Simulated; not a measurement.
Cell of (NaI)7/(KCl)7 rock salt (110) superlattice on NaI, with its geometry taken from a PBE run:

```
CELL_PARAMETERS angstrom
      4.61741     0.00000     0.00000
      0.00000     6.53000     0.00000
      0.00000     0.00000    31.76820
ATOMIC_POSITIONS crystal
  Na 0.00000 0.00000 0.99609
  I  0.00000 0.50000 0.00426
  Na 0.50000 0.50000 0.07513
  I  0.50000 0.00000 0.07138
  Na 0.00000 0.00000 0.14495
  I  0.00000 0.50000 0.14661
  Na 0.50000 0.50000 0.21855
  I  0.50000 0.00000 0.21855
  Na 0.00000 0.00000 0.29216
  I  0.00000 0.50000 0.29050
  Na 0.50000 0.50000 0.36198
  I  0.50000 0.00000 0.36572
  Na 0.00000 0.00000 0.44101
  I  0.00000 0.50000 0.43284
  K  0.50000 0.50000 0.51278
  Cl 0.50000 0.00000 0.50541
  K  0.00000 0.00000 0.57671
  Cl 0.00000 0.50000 0.58041
  K  0.50000 0.50000 0.64949
  Cl 0.50000 0.00000 0.64792
  K  0.00000 0.00000 0.71855
  Cl 0.00000 0.50000 0.71855
  K  0.50000 0.50000 0.78762
  Cl 0.50000 0.00000 0.78919
  K  0.00000 0.00000 0.86039
  Cl 0.00000 0.50000 0.85670
  K  0.50000 0.50000 0.92433
  Cl 0.50000 0.00000 0.93169
```

Calculation: HSE06 (plane waves to 420 eV, PAW). Spin–orbit coupling is left out. Its k-point mesh 4×3×1, Fermi–Dirac width 0.01 eV. HSE06 ran on meshes of its own (4×3×1); its edges and gaps are taken over the mesh and over extra points off it, mostly where PBE has its edges.

**Question.** Give the plane-averaged electrostatic potential energy of an electron along the normal (the smooth PAW potential), about its mean over the cell.

**Answer.** 
```
z (Å) | V (eV)
    0.000 | ########### -1.44
    0.294 | ################ -0.20
    0.588 | #################### 0.69
    0.735 | ###################### 1.05
    1.030 | ########################### 2.03
    1.324 | ########################### 2.14
    1.618 | ###################### 1.07
    1.912 | ################# 0.01
    2.059 | ############### -0.56
    2.353 | ########### -1.39
    2.647 | ############# -1.04
    2.942 | #################### 0.56
    3.236 | ########################### 2.17
    3.383 | ############################# 2.61
    3.677 | ############################ 2.26
    3.971 | ##################### 0.80
    4.265 | ############## -0.76
    4.559 | ########## -1.48
    4.853 | ############# -1.00
    5.001 | ############### -0.44
    5.295 | ##################### 0.85
    5.589 | ########################### 2.14
    5.883 | ############################# 2.51
    6.177 | ######################## 1.38
    6.324 | #################### 0.66
    6.618 | ############## -0.71
    6.913 | ########### -1.39
    7.207 | ############# -0.94
    7.501 | ################### 0.36
    7.648 | ###################### 1.08
    7.942 | ############################ 2.36
    8.236 | ############################ 2.35
    8.530 | ###################### 1.12
    8.825 | ################ -0.17
    8.972 | ############## -0.78
    9.266 | ########### -1.47
    9.560 | ############# -1.01
    9.854 | ################### 0.46
   10.148 | ########################## 2.00
   10.295 | ############################# 2.53
   10.589 | ############################ 2.40
   10.884 | ###################### 0.94
   11.178 | ############## -0.78
   11.472 | ########### -1.44
   11.619 | ############ -1.23
   11.913 | ################ -0.23
   12.207 | ##################### 0.86
   12.501 | ########################## 1.95
   12.796 | ########################### 2.19
   13.090 | ####################### 1.24
   13.237 | ##################### 0.83
   13.531 | ################# 0.04
   13.825 | ############ -1.21
   14.119 | ######### -1.69
   14.413 | ################ -0.27
   14.560 | ##################### 0.85
   14.855 | ############################# 2.49
   15.149 | ############################## 2.68
   15.443 | ####################### 1.23
   15.737 | ########### -1.37
   15.884 | ###### -2.48
   16.178 | # -3.44
   16.472 | ###### -2.46
   16.767 | ################# -0.12
   17.061 | ######################### 1.76
   17.208 | ########################### 2.14
   17.502 | ######################### 1.74
   17.796 | ################ -0.36
   18.090 | #### -2.81
   18.384 |  -3.76
   18.531 | # -3.48
   18.826 | ########## -1.54
   19.120 | ####################### 1.18
   19.414 | ############################# 2.53
   19.708 | ########################### 2.22
   20.002 | ################## 0.08
   20.149 | ########### -1.32
   20.443 | ## -3.33
   20.738 | # -3.46
   21.032 | ########## -1.67
   21.326 | ###################### 1.01
   21.473 | ########################## 1.94
   21.767 | ############################ 2.43
   22.061 | ####################### 1.34
   22.355 | ########### -1.33
   22.650 | ## -3.39
   22.797 |  -3.75
   23.091 | #### -2.95
   23.385 | ############### -0.51
   23.679 | ########################## 1.86
   23.973 | ############################ 2.44
   24.120 | ########################### 2.18
   24.414 | ################### 0.27
   24.709 | ###### -2.36
   25.003 | # -3.63
   25.297 | #### -2.91
   25.444 | ######### -1.86
   25.738 | ##################### 0.88
   26.032 | ############################# 2.47
   26.326 | ############################ 2.34
   26.621 | ################### 0.44
   26.768 | ############# -0.97
   27.062 | ## -3.21
   27.356 |  -3.68
   27.650 | ####### -2.20
   27.944 | ################### 0.41
   28.238 | ########################### 2.03
   28.385 | ########################### 2.19
   28.680 | ####################### 1.35
   28.974 | ############# -0.86
   29.268 | #### -2.93
   29.562 | ## -3.36
   29.709 | #### -2.84
   30.003 | ############## -0.61
   30.297 | ########################## 1.85
   30.592 | ############################## 2.77
   30.886 | ########################### 2.16
   31.033 | ####################### 1.29
   31.327 | ############# -0.86
   31.621 | ######### -1.73
```
